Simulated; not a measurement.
A geometry from early in the relaxation of a 2x2 cell of the unreconstructed (110) surface of CoAl (top plane Al + Co), relaxed from a rattled start.

```xyz
32
Lattice="5.7039 0.0000 0.0000 0.0000 8.0665 0.0000 0.0000 0.0000 25.5000" Properties=species:S:1:pos:R:3 pbc="T T T"
Al     0.0000     2.0166     9.6283
Al     0.0000     6.0499     9.6283
Al     2.8519     2.0166     9.6283
Al     2.8519     6.0499     9.6283
Co     1.4260     0.0000     9.8004
Co     1.4260     4.0333     9.8004
Co     4.2779     0.0000     9.8004
Co     4.2779     4.0333     9.8004
Al     0.0000     0.0000    11.7416
Al     0.0000     4.0333    11.7416
Al     2.8519     0.0000    11.7416
Al     2.8519     4.0333    11.7416
Co     1.4260     2.0166    11.7526
Co     1.4260     6.0499    11.7526
Co     4.2779     2.0166    11.7526
Co     4.2779     6.0499    11.7526
Al     0.0297     2.0612    13.7744
Al    -0.0409     6.0865    13.7333
Al     2.8959     1.9630    13.8041
Al     2.8510     5.9875    13.7427
Co     1.4287     0.0136    13.6983
Co     1.3706     4.0432    13.7241
Co     4.2897     0.0380    13.6650
Co     4.2907     4.0945    13.7325
Al    -0.0405     0.0376    15.8844
Al     0.0448     4.0160    15.7976
Al     2.8464    -0.0223    15.9105
Al     2.8616     3.9517    15.8119
Co     1.4702     2.0506    15.6676
Co     1.4259     6.0722    15.7230
Co     4.3217     2.0295    15.6948
Co     4.2650     6.1027    15.5870
```

Model: 32-atom slab, 6.3 Å thick at the start (thin: gaps and levels are the slab's own), 5x4x1 mesh, Fermi-Dirac 0.1 eV, dipole correction, one frame; no symmetry held; no spin, no spin-orbit, no U.

Which of the free atoms feel forces over three tenths of the largest in PBE, and what are they? Held atoms (counted from 1): 1, 2, 3, 4, 5, 6, 7, 8, 9, 10, 11, 12, 13, 14, 15, 16.



```
atom  Fx (eV/Å)     Fy     Fz
----  ---------  -----  -----
Co32       0.05  -0.44   0.98
Al19      -0.22   0.64  -0.65
Al28       0.14   0.92   0.15
Al20      -0.48   0.77  -0.09
Co24      -0.10  -0.78  -0.05
Co23      -0.04  -0.35   0.70
Co29      -0.31  -0.62   0.35
Al18       0.71   0.01   0.01
Co22       0.67   0.05  -0.02
Al26      -0.32   0.41   0.34
Al17      -0.25  -0.42  -0.36
Co21       0.02  -0.20   0.48
Co30      -0.06  -0.12  -0.50
Al25       0.37  -0.21  -0.18
Al27       0.02   0.34  -0.26
```
